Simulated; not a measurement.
Start of a relaxation of (Zr,Ti)O2 alloy cell Ti5Zr3O16 (polar orthorhombic (Pca2_1) start), prepared with a machine-learned potential:

```yaml
crystal:
  lattice:
    - [5.54443, 0.00387, 0.03905]
    - [0.00980, 9.59487, -0.16328]
    - [0.03724, -0.08107, 5.06091]
  atoms:
    - { symbol: Zr, position: [0.53142, 0.38682, 0.31241] }
    - { symbol: Ti, position: [0.58198, 0.87160, 0.28821] }
    - { symbol: Zr, position: [0.96863, 0.37738, 0.80019] }
    - { symbol: Ti, position: [0.92357, 0.87003, 0.78413] }
    - { symbol: Zr, position: [0.43698, 0.11774, 0.82043] }
    - { symbol: Ti, position: [0.43073, 0.63363, 0.77010] }
    - { symbol: Ti, position: [0.05233, 0.11800, 0.32133] }
    - { symbol: Ti, position: [0.07737, 0.63039, 0.26828] }
    - { symbol: O, position: [0.85745, 0.49901, 0.13923] }
    - { symbol: O, position: [0.86485, 0.98793, 0.11903] }
    - { symbol: O, position: [0.65971, 0.50208, 0.63937] }
    - { symbol: O, position: [0.64328, 0.97366, 0.61577] }
    - { symbol: O, position: [0.12094, 0.00818, 0.64033] }
    - { symbol: O, position: [0.17771, 0.51123, 0.55761] }
    - { symbol: O, position: [0.36822, 0.00580, 0.16717] }
    - { symbol: O, position: [0.33248, 0.50982, 0.05518] }
    - { symbol: O, position: [0.31747, 0.24472, 0.51711] }
    - { symbol: O, position: [0.38690, 0.73324, 0.43873] }
    - { symbol: O, position: [0.14319, 0.23200, 0.02685] }
    - { symbol: O, position: [0.12701, 0.73757, 0.93880] }
    - { symbol: O, position: [0.64761, 0.27167, 0.97631] }
    - { symbol: O, position: [0.62854, 0.76418, 0.95035] }
    - { symbol: O, position: [0.83657, 0.25015, 0.47616] }
    - { symbol: O, position: [0.88508, 0.76315, 0.44891] }
```

Level of theory: PBE (plane waves to 420 eV, PAW). Spin–orbit coupling is left out; the runs are not spin-polarised. Its k-point mesh 4×2×4, Fermi–Dirac width 0.01 eV.

Held fixed: nothing of the cell; free forces relaxed under 0.03 eV/Å.

Problem. What does it relax into, and how much energy is released?

Solution. The energy falls by 0.069 eV, and the end has space group P1.

```yaml
crystal:
  lattice:
    - [5.55028, -0.02005, 0.00142]
    - [-0.03058, 9.54214, -0.14254]
    - [0.00343, -0.07019, 5.03811]
  atoms:
    - { symbol: Zr, position: [0.52955, 0.38699, 0.30709] }
    - { symbol: Ti, position: [0.57824, 0.87272, 0.28748] }
    - { symbol: Zr, position: [0.96569, 0.38326, 0.81140] }
    - { symbol: Ti, position: [0.92676, 0.87224, 0.78896] }
    - { symbol: Zr, position: [0.44108, 0.11607, 0.81937] }
    - { symbol: Ti, position: [0.43182, 0.63248, 0.77090] }
    - { symbol: Ti, position: [0.05346, 0.12235, 0.32165] }
    - { symbol: Ti, position: [0.07449, 0.63400, 0.27334] }
    - { symbol: O, position: [0.85098, 0.50197, 0.13991] }
    - { symbol: O, position: [0.86099, 0.98902, 0.11805] }
    - { symbol: O, position: [0.65505, 0.50004, 0.63877] }
    - { symbol: O, position: [0.64316, 0.97390, 0.61400] }
    - { symbol: O, position: [0.12332, 0.00675, 0.63611] }
    - { symbol: O, position: [0.17263, 0.51008, 0.55947] }
    - { symbol: O, position: [0.36392, 0.00020, 0.15543] }
    - { symbol: O, position: [0.32730, 0.50953, 0.05631] }
    - { symbol: O, position: [0.33666, 0.23600, 0.50181] }
    - { symbol: O, position: [0.38307, 0.73428, 0.44310] }
    - { symbol: O, position: [0.14417, 0.23128, 0.01767] }
    - { symbol: O, position: [0.12727, 0.73916, 0.94338] }
    - { symbol: O, position: [0.64747, 0.27079, 0.98086] }
    - { symbol: O, position: [0.62996, 0.76183, 0.95238] }
    - { symbol: O, position: [0.85021, 0.25319, 0.48114] }
    - { symbol: O, position: [0.88273, 0.76187, 0.45342] }
```
